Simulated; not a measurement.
**ZrO₂ (Pbca, No. 61, 24 atoms in the cell; start mp-1190186; a measured phase of this formula has another space group)**

The numbers are results of LDA (plane waves, PAW), not measurements.

Settings: plane-wave cutoff 520 eV, 8×4×6 k mesh (along the axes of the cell as run), Fermi–Dirac smearing 0.01 eV, scalar-relativistic PAW data made under PBE.

Cell (relaxed at this level):

ZrO$_{2}$ is taken in the orthorhombic space group Pbca (No. 61), Pearson symbol oP24. Cell: a = 5.030 Å, b = 9.971 Å, c = 5.211 Å, α = 90.00°, β = 90.00°, γ = 90.00°. Zr on 8c sees 7 O at 2.034–2.204 Å. O1 on 8c sees 3 Zr at 2.034–2.163 Å (trigonal planar). O2 on 8c has 4 Zr at 2.128–2.204 Å. (Neighbours: up to the widest gap in distance over summed covalent radii, below 1.35, at either atom; cation-cation and far metal-metal contacts left out.)

For ZrO₂ (Pbca, No. 61, 24 atoms in the cell; start mp-1190186; a measured phase of this formula has another space group), the band gap is 3.77 eV (on the SCF k mesh) and the Γ–Γ gap comes out as 3.91 eV.

Note: the relaxation could not lower the start's symmetry, so the cell can be a saddle point above a distorted one.

Spin–orbit coupling is not included.

Cost on a shared machine: about 18 core-minutes (a rough figure).

A start named mp-… is a Materials Project structure, which need not be a measured phase.
